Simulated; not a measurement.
Band offsets of CdTe less CdSe at a (110) junction, both in the zinc blende type (CdSe held in this type, which need not be the stable form) on the lattice of CdTe, plain interfaces, from a 6/6 superlattice relaxed at PBE. Every level ran on that geometry; hybrids on coarser meshes.

Values marked by level come from PBE (plane waves to 420 eV, PAW); r2SCAN (plane waves to 500 eV, PAW); HSE06 (plane waves to 420 eV, PAW). Geometries and values that name no level are of the first. No spin–orbit coupling; with elements this heavy it can move edges by tenths of an eV. Its k-point mesh 5×4×1, Fermi–Dirac width 0.01 eV. HSE06 ran on meshes of its own (4×3×5, 4×3×4, 4×3×1); its edges and gaps are taken over the mesh and over extra points off it, mostly where PBE has its edges.

| level | valence offset (eV) | conduction offset (eV) | alignment |
|---|---|---|---|
| r2SCAN | +0.27 | +0.94 | type II |
| HSE06 | ___ | ___ | – |

**Question.** Complete the blanks.

**Answer.** 
- HSE06, valence offset (eV): +0.34
- HSE06, conduction offset (eV): +0.95

**Question.** Why is there no PBE row?

**Answer.** PBE closes the gap, or all but closes it, in a layer or in the superlattice, so band counts don't tell its edges and its line-up can't be trusted.
